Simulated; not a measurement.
Slab thickness and the (100) surface of rock-salt TiC: the same face, mesh and vacuum, all atoms relaxed in the 1x1 cell under the symmetry of the ideal cut; the real face may buckle or reconstruct.

Host crystal: rock-salt TiC, a metal or without a clear band gap (PBE).

The numbers are results of PBE (plane waves to 420 eV, PAW), not measurements.

```tsv
atoms	thickness (Å)	γ (J/m²)	work function, top face (eV)	rough cost
4	2.2	(withheld)	(withheld)	around 22 core-seconds (rough)
6	4.4	(withheld)	(withheld)	about 24 core-seconds (a rough figure)
8	6.6	1.66	4.45	roughly 40 core-seconds
10	8.7	1.64	4.57	about 60 core-seconds (a rough figure)
12	10.9	1.63	4.54	about 2.4 core-minutes (a rough figure)
14	13.1	1.63	4.56	around 3 core-minutes (rough)
16	15.2	1.63	4.53	very roughly 2.2 core-minutes
20	19.6	1.63	4.50	very roughly 4 core-minutes
24	23.9	1.63	4.50	roughly 5 core-minutes
```

### Question
What belongs in the gaps?

### Answer

- 4, γ (J/m²): 1.77
- 4, work function, top face (eV): 3.87
- 6, γ (J/m²): 1.68
- 6, work function, top face (eV): 4.41
